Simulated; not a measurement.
Base system: PbTiO3 in the cubic perovskite structure (space group Pm-3m, No. 221; a = 3.9665 Å).

Level of theory: PBE (PAW; 420 eV plane waves; no spin-orbit coupling), earlier PAW set.

Before the change:

| Item | Value |
|---|---|
| Band gap | 1.66 eV |
| Gap character | indirect, X → Γ |

It is then changed as follows: the cell is scaled by 0.9932 in all directions, atoms relaxed at fixed cell.

Question: What does the calculation give for the band gap and gap character after the change?

Answer: The band gap shrinks by 0.02 eV to 1.64 eV; the gap character remains indirect, X → Γ.

With Pb present, leaving out spin-orbit coupling can change the band edges. The cells carry an imposed strain or load. Whether these cells are dynamically stable was not tested. All final runs are without spin polarisation. Many cubic perovskites are stable only at high temperature; tilts and polar distortions were not tested. This is not the structure that PbTiO3 has at room temperature and ambient pressure.
